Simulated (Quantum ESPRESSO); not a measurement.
## Quantum ESPRESSO run on Sb₂Ru (Pnnm, 6 atoms in the cell): self-consistent single point

Computed with PBEsol, GBRV 1.5 ultrasoft (PBESOL) pseudopotentials (plane waves; Quantum ESPRESSO).

The input file:

```fortran
&CONTROL
    calculation = 'scf'
    prefix = 'pwscf'
    outdir = './tmp/'
    pseudo_dir = './'
    tprnfor = .true.
    tstress = .true.
/
&SYSTEM
    ibrav = 0
    nat = 6
    ntyp = 2
    ecutwfc = 40
    ecutrho = 320
    occupations = 'smearing'
    smearing = 'marzari-vanderbilt'
    degauss = 0.0073499
/
&ELECTRONS
    conv_thr = 1.0d-9
/
ATOMIC_SPECIES
Sb   121.7600  sb_pbesol_v1.4.uspp.F.UPF
Ru   101.0700  ru_pbesol_v1.2.uspp.F.UPF
ATOMIC_POSITIONS {bohr}
Sb    2.0614990403    4.5499287539    0.0000000000
Sb    9.2331483422    8.1444765636    0.0000000000
Sb    7.7088227315    1.7972739049    3.0370260980
Sb    3.5858246510   10.8971314127    3.0370260980
Ru    0.0000000000    0.0000000000    0.0000000000
Ru    5.6473236913    6.3472026588    3.0370260980
K_POINTS {automatic}
3 3 6  0 0 0
CELL_PARAMETERS {angstrom}
   5.9768700000     0.0000000000     0.0000000000
   0.0000000000     6.7175900000     0.0000000000
   0.0000000000     0.0000000000     3.2142500000
```

Output (repeated stretches shortened):

```
     Message from routine setup:
     using ibrav=0 with symmetry is DISCOURAGED, use correct ibrav instead
     G-vector sticks info
     --------------------
     sticks:   dense  smooth     PW     G-vecs:    dense   smooth      PW
     Sum        3657    1823    543                84159    29791    4851

     bravais-lattice index     =            0
     lattice parameter (alat)  =      11.2946  a.u.
     unit-cell volume          =     870.8905 (a.u.)^3
     number of atoms/cell      =            6
     number of atomic types    =            2
     number of electrons       =        92.00
     number of Kohn-Sham states=           55
     kinetic-energy cutoff     =      40.0000  Ry
     charge density cutoff     =     320.0000  Ry
     scf convergence threshold =      1.0E-09
     mixing beta               =       0.7000
     number of iterations used =            8  plain     mixing
     Exchange-correlation= SLA  PW   PSX  PSC
                           (   1   4  10   8   0   0   0)

     crystal axes: (cart. coord. in units of alat)
               a(1) = (   1.000000   0.000000   0.000000 )
               a(2) = (   0.000000   1.123931   0.000000 )
               a(3) = (   0.000000   0.000000   0.537781 )

     reciprocal axes: (cart. coord. in units 2 pi/alat)
               b(1) = (  1.000000  0.000000  0.000000 )
               b(2) = (  0.000000  0.889734  0.000000 )
               b(3) = (  0.000000  0.000000  1.859491 )

     ./sb_pbesol_v1.4.uspp.F.UPF
     Pseudo is Ultrasoft + core correction, Zval = 15.0
     Using radial grid of  891 points,  6 beta functions with:
     Q(r) pseudized with  8 coefficients,  rinner =    1.350   1.350   1.350
                                                       1.350   1.350

     ./ru_pbesol_v1.2.uspp.F.UPF
     Pseudo is Ultrasoft + core correction, Zval = 16.0
     Using radial grid of  967 points,  6 beta functions with:
     Q(r) pseudized with  8 coefficients,  rinner =    1.300   1.300   1.300
                                                       1.300   1.300

     atomic species   valence    mass     pseudopotential
     Sb               15.00   121.76000     Sb( 1.00)
     Ru               16.00   101.07000     Ru( 1.00)

      8 Sym. Ops., with inversion, found ( 4 have fractional translation)

   Cartesian axes

     site n.     atom                  positions (alat units)
         1        Sb     tau(   1) = (   0.1825200   0.4028394   0.0000000  )
         2        Sb     tau(   2) = (   0.8174800   0.7210917   0.0000000  )
         3        Sb     tau(   3) = (   0.6825200   0.1591262   0.2688907  )
         4        Sb     tau(   4) = (   0.3174800   0.9648049   0.2688907  )
         5        Ru     tau(   5) = (   0.0000000   0.0000000   0.0000000  )
         6        Ru     tau(   6) = (   0.5000000   0.5619655   0.2688907  )

     number of k points=    16  Marzari-Vanderbilt smearing, width (Ry)=  0.0073
                       cart. coord. in units 2pi/alat
        k(    1) = (   0.0000000   0.0000000   0.0000000), wk =   0.0370370
        k(    2) = (   0.0000000   0.0000000   0.3099152), wk =   0.0740741
        k(    3) = (   0.0000000   0.0000000   0.6198304), wk =   0.0740741
   [... 13 lines left out ...]

     Dense  grid:    84159 G-vectors     FFT dimensions: (  72,  80,  36)

     Smooth grid:    29791 G-vectors     FFT dimensions: (  48,  54,  30)

     Initial potential from superposition of free atoms

     starting charge      85.9999, renormalised to      92.0000

     negative rho (up, down):  1.492E-01 0.000E+00

     Self-consistent Calculation

     iteration #  1     ecut=    40.00 Ry     beta= 0.70
     Davidson diagonalization with overlap
     ethr =  1.00E-02,  avg # of iterations =  4.3

     negative rho (up, down):  1.442E-01 0.000E+00

     total energy              =   -1123.50311974 Ry
     estimated scf accuracy    <       7.98821949 Ry

     iteration #  2     ecut=    40.00 Ry     beta= 0.70
     Davidson diagonalization with overlap
     ethr =  8.68E-03,  avg # of iterations =  2.8

     negative rho (up, down):  1.428E-01 0.000E+00

     total energy              =   -1123.36396524 Ry
     estimated scf accuracy    <      18.24212499 Ry

     iteration #  3     ecut=    40.00 Ry     beta= 0.70
     Davidson diagonalization with overlap
     ethr =  8.68E-03,  avg # of iterations =  2.4

     negative rho (up, down):  1.434E-01 0.000E+00

     total energy              =   -1126.45571355 Ry
     estimated scf accuracy    <       3.19981197 Ry

   [... 6 blocks of this kind left out ...]

     iteration # 10     ecut=    40.00 Ry     beta= 0.70
     Davidson diagonalization with overlap
     ethr =  1.23E-09,  avg # of iterations =  2.0

     negative rho (up, down):  1.431E-01 0.000E+00

     total energy              =   -1127.00121083 Ry
     estimated scf accuracy    <          7.6E-09 Ry

     iteration # 11     ecut=    40.00 Ry     beta= 0.70
     Davidson diagonalization with overlap
     ethr =  8.21E-12,  avg # of iterations =  4.6

     negative rho (up, down):  1.431E-01 0.000E+00

     End of self-consistent calculation

          k = 0.0000 0.0000 0.0000 (  3707 PWs)   bands (ev):

   -57.8356 -57.8355 -27.9791 -27.9789 -27.9528 -27.9521 -27.7206 -27.7200
   -14.5548 -14.5487 -14.4745 -14.4728 -14.4541 -14.4399 -14.4117 -14.3993
   -14.3856 -14.3744 -14.3725 -14.3668 -14.3630 -14.3609 -14.3572 -14.3545
   -14.3254 -14.3072 -14.2890 -14.2770   1.9547   4.0150   4.8890   5.2865
     8.5695   9.2092  10.4285  10.9298  11.3285  11.5917  11.8873  12.4283
    12.5159  12.5404  13.1454  13.5811  13.6025  13.6233  15.9509  16.5435
    17.6981  18.1642  18.7228  19.4295  19.7245  20.7041  21.0036

          k = 0.0000 0.0000 0.3099 (  3710 PWs)   bands (ev):

   -57.8342 -57.8341 -27.9768 -27.9766 -27.9758 -27.9752 -27.7185 -27.7180
   -14.5316 -14.5262 -14.4638 -14.4514 -14.4446 -14.4431 -14.4167 -14.4075
   -14.3789 -14.3763 -14.3729 -14.3710 -14.3664 -14.3660 -14.3654 -14.3557
   -14.3226 -14.3066 -14.2875 -14.2779   2.3589   4.3591   5.1813   5.5356
     9.0249   9.5956  10.6198  10.7626  11.2599  11.6173  11.6314  12.4669
    12.7904  12.8480  13.0537  13.1636  13.3765  13.4912  14.7207  16.0218
    16.3981  17.4027  18.2168  18.7413  18.7993  19.6005  20.4122

   [... 14 blocks of this kind left out ...]

     the Fermi energy is    14.2223 ev

!    total energy              =   -1127.00121083 Ry
     estimated scf accuracy    <          5.3E-10 Ry
     smearing contrib. (-TS)   =       0.00016400 Ry
     internal energy E=F+TS    =   -1127.00137483 Ry

     The total energy is F=E-TS. E is the sum of the following terms:
     one-electron contribution =    -412.41354700 Ry
     hartree contribution      =     263.29373004 Ry
     xc contribution           =    -226.27656926 Ry
     ewald contribution        =    -751.60498862 Ry

     convergence has been achieved in  11 iterations

     negative rho (up, down):  1.431E-01 0.000E+00

     Forces acting on atoms (cartesian axes, Ry/au):

     atom    1 type  1   force =     0.00073227   -0.00366263   -0.00000000
     atom    2 type  1   force =    -0.00073227    0.00366263    0.00000000
     atom    3 type  1   force =     0.00073227    0.00366263   -0.00000000
     atom    4 type  1   force =    -0.00073227   -0.00366263   -0.00000000
     atom    5 type  2   force =     0.00000000    0.00000000   -0.00000000
     atom    6 type  2   force =     0.00000000    0.00000000   -0.00000000

     Total force =     0.007470     Total SCF correction =     0.000086

     negative rho (up, down):  1.431E-01 0.000E+00
          total   stress  (Ry/bohr**3)                   (kbar)     P=      -26.35
  -0.00014341   0.00000000   0.00000000          -21.10        0.00        0.00
   0.00000000  -0.00020265   0.00000000            0.00      -29.81        0.00
   0.00000000   0.00000000  -0.00019137            0.00        0.00      -28.15

   JOB DONE.
```

The run converged in 11 iterations.

The starting cell comes from a database of computed structures (which also holds hypothetical and non-ambient phases and stackings), without a prior relaxation at this level. Spin polarisation is off.

Cost on one core of a shared machine: roughly 60 s.
